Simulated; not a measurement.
P_N (metastable zinc-blende GaN host)

The numbers are results of PBE, PAW (plane waves to 420 eV), not measurements. Cell: 64 sites, 2×2×2; final energies on a 2×2×2 shifted mesh. Site at the start: the N site. Energies of charged states are corrected for periodic images (point charge plus alignment at distant sites). Dielectric constants: PBE linear response of the host. Host gap at this level: 1.54 eV. A cell of this size leaves errors of a few tenths of an eV. Levels are measured in PBE's own, too narrow, gap. Spin–orbit coupling is left out. Each state is the lowest found from its start.

Formation energies E_f are given with the Fermi level at the valence-band maximum. Chemical conditions: Ga-rich (Δμ(N) = -0.87 eV, Δμ(P) = -0.86 eV, bounded by zinc-blende GaP; only phases computed here count, gases as isolated molecules at 0 K); N-rich (Δμ(N) = 0.00 eV, Δμ(P) = -0.69 eV, bounded by P3N5 (C2/c); only phases computed here count, gases as isolated molecules at 0 K). Reference phases: N: N2 molecule in a box, P: black phosphorus.

| charge | moment (μB) | largest move off a lattice site (Å) | image correction with alignment (eV) | E_f, Ga-rich (eV) | E_f, N-rich (eV) |
|---|---|---|---|---|---|
| +1* | 1.0 | 0.27 | – | – | – |
| 0 | not spin-polarised | 0.24 | 0.00 | 1.96 | 2.66 |
| −1* | fractional | 0.25 | – | – | – |

* At this level the carrier isn't localised at the defect: at charge +1 holes occupy the valence band; at charge −1 electrons occupy the conduction band. Such a state is shallow or no state of the defect, and this cell gives it no level.
